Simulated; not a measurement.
Input and output of a relaxation of cell and atoms for MgMn₂O₄ (P-3m1, 7 atoms in the cell).

Method of the run: LDA (PW92), PAW files made with PBE (plane waves).

```
MgMn2O4
1.0
    3.09290     0.00000     0.00000
   -1.54645     2.67853     0.00000
    0.00000     0.00000    10.13797
Mg Mn O
1 2 4
Direct
  0.00000   0.00000   0.00000
  0.00000   0.00000   0.73073
  0.00000   0.00000   0.26927
  0.66667   0.33333   0.12402
  0.33333   0.66667   0.87598
  0.66667   0.33333   0.65128
  0.33333   0.66667   0.34872
```
Moments meant for the start (each program seeds them in its own way; μB, in the order of the atoms Mg Mn Mn O O O O): 0.0 4.0 4.0 0.0 0.0 0.0 0.0.

Reference input (self-consistent single point, DFT, LDA (PW92), plane waves, PAW files made with PBE): kpoints.mp_grid.grid = 7 7 2; hamiltonian.xc = lda; hamiltonian.pseudopotentials = {kind: paw} (the program's default PAW files); magnetization.spin_polarized = true; scf.occupations.method = gaussian; scf.occupations.width = 0.2 eV. This run's input differs from it in these lines:

```diff
@@ -22,2 +22,4 @@
   occupations: { method: gaussian, width: 0.2 }
+relax:
+  cell: {}
 output:
```

Output, abridged:

```
   [... SCF lines of the steps left out ...]
relax step   1: F+E_penalty+E_count = -11806.05540501 eV  Δ(F+E_penalty+E_count) = +0.000e0 eV  max|allowed force component| = 1.609e0 eV/Å  Δτ_max = 0.0000 Å  P = -19.259 GPa  Ω = 83.987 Å³  (15 SCF iters, dr2 threshold 1.00e-7 eV, accepted)
relax step   2: F+E_penalty+E_count = -11806.70437735 eV  Δ(F+E_penalty+E_count) = -6.490e-1 eV  max|allowed force component| = 8.137e-1 eV/Å  Δτ_max = 0.0558 Å  P = -8.290 GPa  Ω = 76.076 Å³  energy of the carried Pulay correction = +3.095e-2 eV  [...]
   [... lines left out ...]
relax step  16: F+E_penalty+E_count = -11807.31760428 eV  Δ(F+E_penalty+E_count) = -4.847e-4 eV  max|allowed force component| = 2.288e-3 eV/Å  Δτ_max = 0.0047 Å  P = -0.012 GPa  Ω = 63.532 Å³  energy of the carried Pulay correction = +4.464e-4 eV  [...]
relax step  17: F+E_penalty+E_count = -11807.31721436 eV  Δ(F+E_penalty+E_count) = +3.899e-4 eV  max|allowed force component| = 2.347e-3 eV/Å  Δτ_max = 0.0000 Å  P = -0.016 GPa  Ω = 63.532 Å³  stress off target by 2.15e-2 GPa  SCF on the basis [...]
basis re-selected at this cell: Δ(F+E_penalty+E_count) = +3.899e-4 eV, ΔP = -0.005 GPa vs the last step
the relaxation is at rest under the 12 symmetry operations that the run kept from its start: a minimum is not shown …
the relaxation's final electronic state is not compared with the one that a single-point calculation of its input finds at the relaxed geometry …
   [... lines left out ...]
Absolute magnetization: 4.1598 μB (∫|ρ↑−ρ↓|, with the PAW one-centre terms)
Free energy (F): -11807.317214 eV
Fermi energy:    12.680383 eV
  cell:  # Å, volume = 63.5320 Å³
   [... lines left out ...]
    - { symbol: O, position: [0.6666666666666665, 0.33333333333333326, 0.1312924229007079] }
    - { symbol: O, position: [0.3333333333333332, 0.6666666666666665, 0.868707577099292] }
    - { symbol: O, position: [0.6666666666666665, 0.33333333333333326, 0.6311795705138789] }
    - { symbol: O, position: [0.3333333333333332, 0.6666666666666665, 0.3688204294861209] }
```

The run converged. 

Summary of the result:
- Free energy E − TS (on the zero of these files) = -11807.3172 eV
- Fermi level (on the code's own zero) = 12.68 eV
- Pressure = -0.02 GPa
- Largest force (vector length) = 0.002 eV/Å
- Size of the cell's spin moment = 4.00 μB
- Final cell = a = b = 2.7898 Å, c = 9.4258 Å, α = β = 90.00°, γ = 120.00°
- Final volume per atom = 9.08 Å³
- Relaxation steps = 17

The starting cell comes from a database of computed structures (which also holds hypothetical and non-ambient phases and stackings), without a prior relaxation at this level. Its lattice was rescaled by a random factor within 2.5 % of one. The Mn moments are parallel, but they collapse on the way: the cell's spin moment is 8.00 μB at the starting geometry (high spin) and 4.00 μB at the end (low spin). The final cell and volume belong to this low-spin state in plain LDA without a U. A relaxed high-spin state and antiferromagnetic orders were not compared. The relaxation keeps the symmetry of its start, so its end need not be a minimum. The program's pressure includes its estimate of the finite-basis (Pulay) stress. Without the estimate this run gives -0.83 GPa.

Cost on one core of a shared machine: roughly 2 min.

Keys are those of the program.
